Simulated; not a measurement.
```xyz
36
Lattice="4.0496 0.0000 0.0000 -2.0248 3.5070 0.0000 0.0000 0.0000 58.0669" Properties=species:S:1:pos:R:3 pbc="T T T"
Ga     0.0000     2.3380    -0.1319
P      0.0000     2.3380     2.2682
Ga     2.0248     1.1690     3.0208
P      2.0248     1.1690     5.4240
Ga     0.0000     2.3380     6.1760
P      0.0000     2.3380     8.5794
Ga     2.0248     1.1690     9.3317
P      2.0248     1.1690    11.7350
Ga     0.0000     2.3380    12.4874
P      0.0000     2.3380    14.8908
Ga     2.0248     1.1690    15.6433
P      2.0248     1.1690    18.0468
Ga     0.0000     2.3380    18.7993
P      0.0000     2.3380    21.2028
Ga     2.0248     1.1690    21.9554
P      2.0248     1.1690    24.3589
Ga     0.0000     2.3380    25.1115
P      0.0000     2.3380    27.5151
Ga     2.0248     1.1690    28.2675
P      2.0248     1.1690    30.6711
Ga     0.0000     2.3380    31.4230
P      0.0000     2.3380    33.8277
Ga     2.0248     1.1690    34.5740
As     2.0248     1.1690    37.0722
Ga     0.0000     2.3380    37.9133
As     0.0000     2.3380    40.4079
Ga     2.0248     1.1690    41.2498
As     2.0248     1.1690    43.7446
Ga     0.0000     2.3380    44.5864
As     0.0000     2.3380    47.0812
Ga     2.0248     1.1690    47.9229
As     2.0248     1.1690    50.4176
Ga     0.0000     2.3380    51.2593
As     0.0000     2.3380    53.7536
Ga     2.0248     1.1690    54.5955
As     2.0248     1.1690    57.0875
```

Levels used, each named beside its values: PBE (plane waves to 420 eV, PAW); r2SCAN (plane waves to 500 eV, PAW); HSE06 (plane waves to 420 eV, PAW). Geometries and values that name no level are of the first. No spin–orbit coupling; PBE gaps are too small against experiment. Its k-point mesh 9×9×1, Fermi–Dirac width 0.01 eV. HSE06 ran on meshes of its own (6×6×3); its edges and gaps are taken over the mesh and over extra points off it, mostly where PBE has its edges.

### Question
This cell holds two materials in layers. Name them, and give its gap and band alignment.

### Answer
A (0001) superlattice of 11 layers of GaP and 7 of GaAs (both in the wurtzite type), in-plane lattice that of GaAs; the cell holds Ga18P11As7 (GaP and GaAs held in this type, which need not be the stable form). Offsets are the edge of GaAs less that of GaP.
| Property | Result |
|---|---|
| strain of bulk GaP held on this lattice, in plane and along the normal | +4.33 %, then -1.32 % |
| PBE gap of the superlattice over the mesh and listed points off it | 0.12 eV |
| slope of the mean potential energy in GaP | -0.5 MV/cm × e |
| slope of the mean potential energy in GaAs | +0.8 MV/cm × e |
| r2SCAN gap of the superlattice over the mesh and listed points off it | 0.42 eV |
| valence offset, GaAs less GaP (PBE) | +0.39 eV |
| valence offset, GaAs less GaP (HSE06 edges on the PBE line-up) | +0.42 eV |
| conduction offset, GaAs less GaP (HSE06 edges on the PBE line-up) | +0.20 eV |
| alignment (HSE06 edges on the PBE line-up) | type II (staggered) |
